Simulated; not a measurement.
Input:

```xyz
2
Lattice="0.0995 3.2129 3.1821 3.2129 0.0995 3.1821 3.3124 3.3124 0.0000" Properties=species:S:1:pos:R:3 pbc="T T T"
Sn     0.0000     0.0000     0.0000
Te     3.3124     3.3124     3.1821
```

Calculation: r2SCAN with spin-orbit coupling, rigid bands (plane waves, PAW). Condition of this run: uniaxial stress along [110] of -2 GPa (compression positive) (the target of the relaxation). Geometry: cell and atoms relaxed with r2SCAN, then loaded as said. This is strained rocksalt SnTe with the atoms on centres of inversion (no polar distortion).

Is this a good metal at this level?

No. No gap is resolved, and few carriers conduct, as in a semimetal or a zero-gap semiconductor. On a 12×12×12 k-mesh, which samples such small pockets only roughly, N(E_F) is about 0.04 states/eV a cell at 300 K and the Drude plasma energy along x and y is about 0.7 eV, several times under that of a simple or noble metal.
